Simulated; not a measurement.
Starting structure for a constructed model of the (111) surface of fcc Ni, ferromagnetic, a layer of Mn in place of the second plane (bottom of the slab: a bare face, its two planes held).

```xyz
6
Lattice="2.4886 0.0000 0.0000 -1.2443 2.1552 0.0000 0.0000 0.0000 26.5000" Properties=species:S:1:pos:R:3 pbc="T T T"
Ni     0.0000     1.4368     8.0802
Ni     1.2443     0.7184    10.1121
Ni     0.0000     0.0000    12.1440
Ni     0.0000     1.4368    14.1760
Mn     1.2443     0.7184    16.2979
Ni     0.0000     0.0000    18.4198
```

Level of theory: PBE (plane waves to 420 eV, PAW).

Slab: 6 atoms, 10.3 Å thick at the start (thin: gaps and levels are the slab's own); k 17x17x1, smearing 0.1 eV, dipole-corrected; 2 atoms held, the rest relaxed; held to the start's symmetry, so lower structures may exist; spin-polarised, no spin-orbit, no U. Held atoms (counted from 1): 1, 2.

Q: Which atoms move most when this structure relaxes, how far, and what energy is gained?

A: the energy falls by 0.053 eV. The run ends with a moment of 4.5 μB a cell, all site moments parallel (1.6 μB on Mn); the 1x1 cell leaves no room for antiferromagnetic order within the Mn layer, which could change the relaxation. In PBE it is, or lies within 0.01 eV a 1x1 cell of, the lowest of the 2 structures of its composition computed so far; larger cells were not tried. Moves over a fifth of the largest (Å, atoms counted from 1):

```csv
atom,Δx,Δy,Δz
Ni6,0.00,0.00,-0.18
Mn5,0.00,0.00,-0.05
```

Path of the relaxation:

```json
[
 {"step": "1", "E − E_final (eV)": "0.053", "largest force component (eV/Å)": "0.588"},
 {"step": "2", "E − E_final (eV)": "0.015", "largest force component (eV/Å)": "0.321"},
 {"step": "3", "E − E_final (eV)": "0.000", "largest force component (eV/Å)": "0.046"},
 {"step": "5", "E − E_final (eV)": "0.000", "largest force component (eV/Å)": "0.046"},
 {"step": "7", "E − E_final (eV)": "0.000", "largest force component (eV/Å)": "0.003"}
]
```
